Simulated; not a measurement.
We consider TeO2 (P4₁2₁2, No. 92), described by LDA (PAW).

Settings: plane-wave cutoff 520 eV, 8×8×6 k mesh (along the axes of the cell as run), Fermi–Dirac smearing 0.01 eV, scalar-relativistic PAW data made under PBE.

Cell (measured lattice):

```
O2Te
1.0
    4.80820     0.00000     0.00000
    0.00000     4.80820     0.00000
    0.00000     0.00000     7.61200
Te O
4 8
Direct
  0.52680   0.47320   0.75000
  0.97320   0.97320   0.50000
  0.47320   0.52680   0.25000
  0.02680   0.02680   0.00000
  0.25760   0.13860   0.81380
  0.36140   0.75760   0.06380
  0.74240   0.86140   0.31380
  0.63860   0.24240   0.56380
  0.75760   0.36140   0.93620
  0.86140   0.74240   0.68620
  0.24240   0.63860   0.43620
  0.13860   0.25760   0.18620
```

Predict the band gap, smallest direct gap on the k points sampled and Γ–Γ gap.


* **band gap**: 3.01 eV
* **smallest direct gap on the k points sampled**: 3.10 eV
* **Γ–Γ gap**: 3.49 eV

Note: cell and atoms aren't relaxed at this level (largest force component 0.32 eV/Å, pressure -0.6 GPa).

Spin–orbit coupling is not included.

Static lattice: no zero-point or thermal effects.

The result took around 5 core-minutes (rough).

The program is an electronic-structure code.
